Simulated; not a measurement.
SiRh (P2₁3, No. 198, 8 atoms in the cell; start mp-1483) was calculated with r²SCAN (PAW).

Run with plane-wave cutoff 560 eV, 12×12×12 k mesh, Fermi–Dirac smearing 0.05 eV, no spin polarisation, scalar-relativistic PAW data made under PBE.

Cell (relaxed at this level):

```yaml
crystal:
  lattice:
    - [4.68295, 0.00000, 0.00000]
    - [0.00000, 4.68295, 0.00000]
    - [0.00000, 0.00000, 4.68295]
  atoms:
    - { symbol: Si, position: [0.15804, 0.34196, 0.65804] }
    - { symbol: Si, position: [0.34196, 0.65804, 0.15804] }
    - { symbol: Si, position: [0.65804, 0.15804, 0.34196] }
    - { symbol: Si, position: [0.84196, 0.84196, 0.84196] }
    - { symbol: Rh, position: [0.84738, 0.65262, 0.34738] }
    - { symbol: Rh, position: [0.65262, 0.34738, 0.84738] }
    - { symbol: Rh, position: [0.34738, 0.84738, 0.65262] }
    - { symbol: Rh, position: [0.15262, 0.15262, 0.15262] }
```

Question: What does this level give for the bulk modulus?

Answer: 
- bulk modulus = 246 GPa

The run finds no gap.

Note: the bulk modulus is −V dP/dV from two relaxed cells at ±2 % in volume; the relaxation could not lower the start's symmetry, so the cell can be a saddle point above a distorted one.

It cost around 4 core-minutes (rough) of CPU time.

A start named mp-… is a Materials Project structure, which need not be a measured phase.
